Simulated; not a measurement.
A 73-atom cell of N on the O site + 1 H in alpha quartz, charge 0, off equilibrium (a step of a relaxation). These are PBE, PAW (plane waves to 420 eV) values and carry that method's errors. 2×2×2 Γ-centred k-points, no spin polarisation. The relaxation began from host sites, with small random moves. Other starts of this defect can end lower.

```
73
Lattice="10.042 0.000 0.000 -5.021 8.697 0.000 0.000 0.000 11.019" Properties=species:S:1:pos:R:3 pbc="T T T"
Si    -1.061     2.031     1.716
Si     2.392     0.010     3.682
Si     1.377     2.279    -0.049
N     -1.180     3.139     2.905
O      0.354     1.718     1.063
O      1.445     1.125     4.395
O      0.819     3.675     4.822
O      3.337     0.693     2.541
O      2.794     2.553     0.685
Si    -1.192     2.069     7.351
Si     2.410    -0.006     9.167
Si     1.311     2.298     5.506
O     -1.071     3.234     8.479
O      0.245     1.799     6.644
O      1.468     1.123     9.845
O      0.841     3.658    10.309
O      3.356     0.689     8.041
O      2.764     2.551     6.208
Si    -3.704     6.433     1.845
Si    -0.193     4.318     3.689
Si    -1.195     6.623     0.005
O     -3.585     7.599     2.976
O     -2.259     6.172     1.149
O     -1.109     5.459     4.395
O     -1.680     8.010     4.809
O      0.828     5.034     2.594
O      0.247     6.882     0.714
Si    -3.704     6.419     7.345
Si    -0.119     4.347     9.188
Si    -1.200     6.622     5.508
O     -3.579     7.587     8.472
O     -2.266     6.152     6.646
O     -1.077     5.454     9.898
O     -1.675     8.003    10.306
O      0.824     5.043     8.057
O      0.243     6.893     6.212
Si     3.836     2.071     1.840
Si     7.415    -0.005     3.667
Si     6.341     2.259    -0.015
O      3.954     3.238     2.970
O      5.285     1.801     1.142
O      6.484     1.145     4.337
O      5.866     3.674     4.798
O      8.339     0.679     2.487
O      7.817     2.446     0.625
Si     3.832     2.074     7.338
Si     7.410    -0.003     9.179
Si     6.343     2.289     5.502
O      3.956     3.239     8.472
O      5.274     1.808     6.624
O      6.444     1.104     9.866
O      5.853     3.655    10.319
O      8.366     0.685     8.054
O      7.777     2.525     6.207
Si     1.306     6.399     1.851
Si     4.901     4.358     3.671
Si     3.821     6.621     0.005
O      1.437     7.590     2.963
O      2.753     6.142     1.140
O      3.945     5.464     4.380
O      3.346     8.008     4.801
O      5.856     5.057     2.552
O      5.262     6.896     0.711
Si     1.310     6.421     7.346
Si     4.907     4.349     9.186
Si     3.824     6.621     5.515
O      1.436     7.585     8.473
O      2.753     6.158     6.645
O      3.952     5.459     9.890
O      3.329     8.003    10.320
O      5.852     5.039     8.054
O      5.265     6.893     6.213
H     -2.177     2.463     2.914
```

### Question
Which atoms (counted from 1) feel the largest forces, and how much energy is released by the end of this relaxation?

### Answer

```
atom     Fx     Fy     Fz  size (eV/Å)
----  -----  -----  -----  -----------
H73    1.74   3.46   2.40         4.56
Si1   -0.75  -1.91  -1.26         2.41
N4    -1.62  -0.19   0.87         1.85
Si38   0.66  -0.03  -0.66         0.93
O26   -0.52  -0.42   0.15         0.69
```
Relaxation lowers the energy by 2.18 eV.
